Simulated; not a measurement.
## Stacking variants in Sb2Te3

Start from Sb₂Te₃ in the Bi2Te3 type structure (space group R-3m, No. 166).

```
CELL_PARAMETERS angstrom
      2.14354     1.23757    10.30990
     -2.14354     1.23757    10.30990
      0.00000    -2.47514    10.30990
ATOMIC_POSITIONS crystal
  Sb 0.39727 0.39727 0.39727
  Sb 0.60273 0.60273 0.60273
  Te 0.00000 0.00000 0.00000
  Te 0.21451 0.21451 0.21451
  Te 0.78549 0.78549 0.78549
```

Each stacking is fully relaxed; a/√3 is a third of the long diagonal of a hexagonal layer's cell, and shifts in brackets are in units of the in-plane vectors.

Calculations: Kohn–Sham DFT with the r2SCAN+rVV10 functional, run with PAW and 500 eV plane waves, no spin-orbit coupling, earlier PAW set.

```json
[
 {"change": "base", "band gap": "0.27 eV", "shortest interatomic distance": "3.001 Å", "density": "6.34 g/cm³"},
 {"change": "one layer a cell, next layer not shifted, start P-3m1", "band gap": "0.42 eV", "shortest interatomic distance": "2.996 Å", "density": "6.22 g/cm³"},
 {"change": "one layer a cell, next layer shifted by a/√3 one way, start R-3m", "band gap": "0.65 eV", "shortest interatomic distance": "2.993 Å", "density": "5.84 g/cm³"},
 {"change": "two layers a cell, second turned by 180° and not shifted, start P6_3/mmc", "band gap": "0.58 eV", "shortest interatomic distance": "2.993 Å", "density": "5.82 g/cm³"},
 {"change": "two layers a cell, second shifted by a/√3 one way, start P-3m1", "band gap": "0.49 eV", "shortest interatomic distance": "2.995 Å", "density": "6.08 g/cm³"},
 {"change": "two layers a cell, second turned by 180° and shifted by a/√3 one way, start P6_3mc", "band gap": "0.34 eV", "shortest interatomic distance": "2.997 Å", "density": "6.29 g/cm³"}
]
```

Spin-orbit coupling, missing from these runs, inverts the band edges of Sb2Te3 at Γ in its usual stacking, so the gaps here aren't those to expect in a measurement. No phonon test of stability was made. Sb2Te3 is in fact a narrow-gap semiconductor.
